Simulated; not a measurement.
Variants of one calculation on GaAgSe2 (I-42d, 8 atoms in the cell)

```yaml
crystal:
  lattice:
    - [-2.99605, 2.99605, 5.44150]
    - [2.99605, -2.99605, 5.44150]
    - [2.99605, 2.99605, -5.44150]
  atoms:
    - { symbol: Ag, position: [0.00000, 0.00000, 0.00000] }
    - { symbol: Ag, position: [0.75000, 0.25000, 0.50000] }
    - { symbol: Ga, position: [0.50000, 0.50000, 0.00000] }
    - { symbol: Ga, position: [0.25000, 0.75000, 0.50000] }
    - { symbol: Se, position: [0.37500, 0.41330, 0.53830] }
    - { symbol: Se, position: [0.58670, 0.12500, 0.96170] }
    - { symbol: Se, position: [0.87500, 0.83670, 0.46170] }
    - { symbol: Se, position: [0.16330, 0.62500, 0.03830] }
```

Base run A: the program with PBE, self-consistent single point.

Its settings: kpoints.mp_grid.grid = 4 4 4; hamiltonian.xc = pbe; hamiltonian.pseudopotentials = {kind: paw} (the program's default PAW files); scf.occupations.method = gaussian; scf.occupations.width = 0.1 eV.

The starting cell comes from a database of published, mostly measured structures (it also holds non-ambient and calculated ones), without a prior relaxation at this level. In the base run, with a pressure of about 3 GPa the cell is away from its equilibrium volume at this level. The program's pressure includes its estimate of the finite-basis (Pulay) stress.

ΔF is the free energy per atom less that of run A. A dash stands where there is no value to compare (another energy zero or no entropy term, no result, no spin, no clean gap, or a mesh too coarse for one). Total energies depend on the potentials, the functional and any Hubbard or dispersion term, so they are compared only between runs that share all of them.

Runs:
- B: kpoints.mp_grid.grid: 4 4 4 → 2 2 2; kpoints.mp_grid.shift: default → 0.5 0.5 0.5
- C: 2 x 1 x 1 supercell, mesh divided to match; kpoints.mp_grid.grid: 4 4 4 → 2 4 4
- D: kpoints.mp_grid.grid: 4 4 4 → 2 2 2; hamiltonian.xc: pbe → b3lyp [B3LYP]
- E: scf.self_checks: default → high
- F: scf.mixing.preconditioner: default (the program chose Resta) → kerker
- G: scf.mixing.algorithm: default (the program chose MSR1) → anderson; scf.mixing.beta: default → 0.9

```csv
run,ΔF (meV/atom),pressure (GPa),largest force (eV/Å),gap on the mesh (eV),k-points,valence electrons
A,0.00,3.43,0.575,0.528,13,128
B,-8.6,3.47,0.561,2.283,3,128
C,0.00,3.43,0.575,0.528,14,256
D,–,5.07,0.330,1.870,4,128
E,0.00,3.43,0.575,0.528,13,128
F,0.00,3.43,0.575,0.528,13,128
G,0.00,3.43,0.575,0.528,13,128
```

Run D against A: The pressure goes from 3.43 to 5.07 GPa, the largest force goes from 0.575 to 0.330 eV/Å and the gap on the mesh goes from 0.528 to 1.870 eV.

Run C against A: The free energy hardly moves (within 1 meV/atom), the pressure stays at 3.43 GPa, the largest force stays at 0.575 eV/Å and the gap on the mesh stays at 0.528 eV.

Run B against A: The free energy goes down by 8.6 meV/atom, the pressure hardly changes (3.43 to 3.47 GPa), the largest force goes from 0.575 to 0.561 eV/Å and the gap on the mesh goes from 0.528 to 2.283 eV. The gap doesn't really open: the shifted mesh leaves out Γ, where run A has both band edges.

Keys are those of the program.
